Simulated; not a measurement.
For ScCl3 (R-3, No. 148), LDA (PAW) gives:

- lattice constant a: 6.222 Å
- lattice parameter c: 17.025 Å
- enthalpy of formation: -2.359 eV/atom

What does r²SCAN-D4 (PAW) give for the same quantities?


- lattice constant a: 6.371 Å (goes up by 2.4 %)
- lattice parameter c: 17.800 Å (grows by 4.6 %)
- formation enthalpy: -2.509 eV/atom (moves by -0.150 eV/atom)

Changes are worked out from the printed values.

Unless a cell is named, each level is at its own relaxed cell (LDA 23.78, r²SCAN-D4 26.07 Å³/atom).

The program's density-functional and Hartree–Fock values are scalar-relativistic unless marked +SOC, with PAW data made under PBE.
